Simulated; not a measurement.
The slab is beta-cristobalite SiO2(111) with single silanols, 2x2 cell, lowest Si atoms H-capped and held; cell 10.3 x 10.3 Å at 60°; in-plane lattice constant set by hand; about 7 Å thick over the host's atoms, 24 atoms held. Method: PBE-D3(BJ) (plane waves to 420 eV, PAW). Sampling: 1x1x1 k points. The slab states were run without spin polarisation. No spin-orbit coupling. Slab thickness, cell and mesh are as stated and are not converged limits. Energies are static: no zero-point or thermal part. Each state was relaxed from one prepared geometry.

End state of this step: HBr replaces an OH group, which becomes water. Atoms near the product:

```
atom     x (Å)   y (Å)   z (Å)
------  ------  ------  ------
Si(0)   10.298   0.078   7.638
Si(4)   12.566   4.485   7.671
O(17)   11.782   0.719   7.478
O(18)    9.201   1.147   7.100
O(28)   11.099   5.189   7.492
O(48)   10.011  -0.088   9.254
H(49)   10.307  -0.902   9.686
O(50)   10.849   2.575  10.286
H(51)   10.655   1.648  10.037
O(52)   12.838   4.092   9.216
H(53)   12.153   3.510   9.644
Br(a0)   7.714   4.070   9.764
H(a1)   10.007   3.046  10.141
```

### Question
What energy does it take to move H2O into the gas, one a cell, with the surface relaxed behind it, and what are its closest contacts before it leaves?

### Answer
0.68 eV. Its closest contacts to the rest of the cell: O(50)...H(53) 1.73 Å, H(51)...O(48) 2.01 Å, H(a1)...H(53) 2.25 Å.

The cristobalite slab is an idealised model of a hydroxylated silica surface, not a relaxed bulk phase.
